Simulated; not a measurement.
Time series of an NVE run of composition SnGe15, cell Sn4Ge60, brought to this temperature after a much hotter stage [in the run: it was liquid; density 5.06 g/cm³]. Calculation: PBE (plane waves, PAW). Free energies are counted from the first row's. On the run's last frame a denser k-mesh moved the forces by 0.093 eV/Å rms, the static pressure by 0.04 GPa and the free energy by 6 meV/atom, which is about how far such values are converged.

```json
[
 {"t (fs)": "0.0", "F − F0 (eV)": "0.000", "E_kin (eV)": "12.008", "P (GPa)": "-0.17"},
 {"t (fs)": "90.0", "F − F0 (eV)": "-0.795", "E_kin (eV)": "12.805", "P (GPa)": "-1.09"},
 {"t (fs)": "180.0", "F − F0 (eV)": "1.257", "E_kin (eV)": "10.753", "P (GPa)": "0.43"},
 {"t (fs)": "270.0", "F − F0 (eV)": "-0.559", "E_kin (eV)": "12.568", "P (GPa)": "-0.46"},
 {"t (fs)": "360.0", "F − F0 (eV)": "-1.274", "E_kin (eV)": "13.283", "P (GPa)": "0.16"},
 {"t (fs)": "450.0", "F − F0 (eV)": "-1.391", "E_kin (eV)": "13.400", "P (GPa)": "-0.71"},
 {"t (fs)": "540.0", "F − F0 (eV)": "-0.385", "E_kin (eV)": "12.395", "P (GPa)": "-0.23"},
 {"t (fs)": "630.0", "F − F0 (eV)": "-0.402", "E_kin (eV)": "12.412", "P (GPa)": "-0.32"},
 {"t (fs)": "720.0", "F − F0 (eV)": "-0.598", "E_kin (eV)": "12.607", "P (GPa)": "-1.42"},
 {"t (fs)": "810.0", "F − F0 (eV)": "0.532", "E_kin (eV)": "11.479", "P (GPa)": "-0.58"},
 {"t (fs)": "900.0", "F − F0 (eV)": "0.379", "E_kin (eV)": "11.631", "P (GPa)": "0.71"},
 {"t (fs)": "990.0", "F − F0 (eV)": "0.749", "E_kin (eV)": "11.260", "P (GPa)": "0.27"},
 {"t (fs)": "1080.0", "F − F0 (eV)": "-1.789", "E_kin (eV)": "13.798", "P (GPa)": "-0.59"},
 {"t (fs)": "1170.0", "F − F0 (eV)": "-0.384", "E_kin (eV)": "12.388", "P (GPa)": "0.15"},
 {"t (fs)": "1260.0", "F − F0 (eV)": "0.742", "E_kin (eV)": "11.268", "P (GPa)": "0.81"},
 {"t (fs)": "1350.0", "F − F0 (eV)": "-0.924", "E_kin (eV)": "12.935", "P (GPa)": "-0.48"},
 {"t (fs)": "1440.0", "F − F0 (eV)": "0.183", "E_kin (eV)": "11.826", "P (GPa)": "0.40"},
 {"t (fs)": "1530.0", "F − F0 (eV)": "-0.501", "E_kin (eV)": "12.512", "P (GPa)": "-0.56"},
 {"t (fs)": "1620.0", "F − F0 (eV)": "-0.214", "E_kin (eV)": "12.223", "P (GPa)": "-0.07"},
 {"t (fs)": "1710.0", "F − F0 (eV)": "-0.941", "E_kin (eV)": "12.946", "P (GPa)": "0.09"},
 {"t (fs)": "1800.0", "F − F0 (eV)": "0.173", "E_kin (eV)": "11.838", "P (GPa)": "-0.46"},
 {"t (fs)": "1890.0", "F − F0 (eV)": "0.077", "E_kin (eV)": "11.934", "P (GPa)": "-0.17"},
 {"t (fs)": "1980.0", "F − F0 (eV)": "0.642", "E_kin (eV)": "11.369", "P (GPa)": "-0.27"},
 {"t (fs)": "2070.0", "F − F0 (eV)": "-0.241", "E_kin (eV)": "12.253", "P (GPa)": "-0.41"},
 {"t (fs)": "2160.0", "F − F0 (eV)": "0.116", "E_kin (eV)": "11.893", "P (GPa)": "-0.07"},
 {"t (fs)": "2250.0", "F − F0 (eV)": "0.263", "E_kin (eV)": "11.748", "P (GPa)": "0.28"},
 {"t (fs)": "2340.0", "F − F0 (eV)": "-0.561", "E_kin (eV)": "12.569", "P (GPa)": "0.52"},
 {"t (fs)": "2430.0", "F − F0 (eV)": "-2.263", "E_kin (eV)": "14.269", "P (GPa)": "-0.43"},
 {"t (fs)": "2520.0", "F − F0 (eV)": "-0.428", "E_kin (eV)": "12.439", "P (GPa)": "-0.31"},
 {"t (fs)": "2610.0", "F − F0 (eV)": "-0.301", "E_kin (eV)": "12.310", "P (GPa)": "-0.35"},
 {"t (fs)": "2700.0", "F − F0 (eV)": "1.194", "E_kin (eV)": "10.815", "P (GPa)": "0.38"},
 {"t (fs)": "2790.0", "F − F0 (eV)": "-0.332", "E_kin (eV)": "12.340", "P (GPa)": "-0.65"},
 {"t (fs)": "2880.0", "F − F0 (eV)": "0.394", "E_kin (eV)": "11.616", "P (GPa)": "-0.47"},
 {"t (fs)": "2970.0", "F − F0 (eV)": "0.466", "E_kin (eV)": "11.543", "P (GPa)": "0.19"},
 {"t (fs)": "3060.0", "F − F0 (eV)": "-0.680", "E_kin (eV)": "12.687", "P (GPa)": "0.24"},
 {"t (fs)": "3150.0", "F − F0 (eV)": "-0.756", "E_kin (eV)": "12.766", "P (GPa)": "-1.23"},
 {"t (fs)": "3240.0", "F − F0 (eV)": "-0.047", "E_kin (eV)": "12.057", "P (GPa)": "0.03"},
 {"t (fs)": "3330.0", "F − F0 (eV)": "0.376", "E_kin (eV)": "11.634", "P (GPa)": "1.34"},
 {"t (fs)": "3420.0", "F − F0 (eV)": "-1.885", "E_kin (eV)": "13.893", "P (GPa)": "-0.14"},
 {"t (fs)": "3510.0", "F − F0 (eV)": "-0.693", "E_kin (eV)": "12.703", "P (GPa)": "0.09"},
 {"t (fs)": "3600.0", "F − F0 (eV)": "0.009", "E_kin (eV)": "12.003", "P (GPa)": "0.69"},
 {"t (fs)": "3690.0", "F − F0 (eV)": "-0.836", "E_kin (eV)": "12.848", "P (GPa)": "-0.06"},
 {"t (fs)": "3780.0", "F − F0 (eV)": "1.354", "E_kin (eV)": "10.659", "P (GPa)": "0.80"},
 {"t (fs)": "3870.0", "F − F0 (eV)": "-0.057", "E_kin (eV)": "12.067", "P (GPa)": "0.65"},
 {"t (fs)": "3960.0", "F − F0 (eV)": "-0.953", "E_kin (eV)": "12.960", "P (GPa)": "-0.29"},
 {"t (fs)": "4050.0", "F − F0 (eV)": "0.690", "E_kin (eV)": "11.321", "P (GPa)": "0.44"},
 {"t (fs)": "4140.0", "F − F0 (eV)": "-0.679", "E_kin (eV)": "12.691", "P (GPa)": "0.28"},
 {"t (fs)": "4230.0", "F − F0 (eV)": "-1.293", "E_kin (eV)": "13.301", "P (GPa)": "-0.91"},
 {"t (fs)": "4320.0", "F − F0 (eV)": "-0.372", "E_kin (eV)": "12.383", "P (GPa)": "-1.12"},
 {"t (fs)": "4410.0", "F − F0 (eV)": "-0.392", "E_kin (eV)": "12.401", "P (GPa)": "-0.15"},
 {"t (fs)": "4500.0", "F − F0 (eV)": "0.726", "E_kin (eV)": "11.282", "P (GPa)": "0.75"},
 {"t (fs)": "4590.0", "F − F0 (eV)": "-0.485", "E_kin (eV)": "12.491", "P (GPa)": "0.95"},
 {"t (fs)": "4680.0", "F − F0 (eV)": "-0.266", "E_kin (eV)": "12.276", "P (GPa)": "0.44"},
 {"t (fs)": "4770.0", "F − F0 (eV)": "0.911", "E_kin (eV)": "11.101", "P (GPa)": "0.46"},
 {"t (fs)": "4860.0", "F − F0 (eV)": "1.092", "E_kin (eV)": "10.919", "P (GPa)": "-0.30"},
 {"t (fs)": "4950.0", "F − F0 (eV)": "1.364", "E_kin (eV)": "10.646", "P (GPa)": "0.20"},
 {"t (fs)": "5040.0", "F − F0 (eV)": "-0.581", "E_kin (eV)": "12.590", "P (GPa)": "-0.79"},
 {"t (fs)": "5130.0", "F − F0 (eV)": "-0.036", "E_kin (eV)": "12.040", "P (GPa)": "0.42"},
 {"t (fs)": "5220.0", "F − F0 (eV)": "-1.233", "E_kin (eV)": "13.241", "P (GPa)": "0.11"},
 {"t (fs)": "5310.0", "F − F0 (eV)": "-1.111", "E_kin (eV)": "13.120", "P (GPa)": "-0.80"},
 {"t (fs)": "5400.0", "F − F0 (eV)": "-0.154", "E_kin (eV)": "12.162", "P (GPa)": "-0.73"},
 {"t (fs)": "5490.0", "F − F0 (eV)": "-0.806", "E_kin (eV)": "12.813", "P (GPa)": "0.01"},
 {"t (fs)": "5580.0", "F − F0 (eV)": "-0.197", "E_kin (eV)": "12.207", "P (GPa)": "1.59"},
 {"t (fs)": "5670.0", "F − F0 (eV)": "1.002", "E_kin (eV)": "11.008", "P (GPa)": "1.15"},
 {"t (fs)": "5760.0", "F − F0 (eV)": "-1.455", "E_kin (eV)": "13.462", "P (GPa)": "0.04"},
 {"t (fs)": "5850.0", "F − F0 (eV)": "-1.163", "E_kin (eV)": "13.170", "P (GPa)": "0.05"},
 {"t (fs)": "5940.0", "F − F0 (eV)": "-1.259", "E_kin (eV)": "13.268", "P (GPa)": "0.28"}
]
```

Question: Estimate the mean temperature and pressure of the run and judge its energy conservation.

Answer: With 3N − 3 = 189 degrees of freedom, T = 2⟨E_kin⟩/((3N − 3)k_B) = 1500 ± 10 K over all steps; mean pressure 0.00 ± 0.05 GPa; F + E_kin drifts by 0.00 meV/atom per ps, negligible against the kinetic energy.
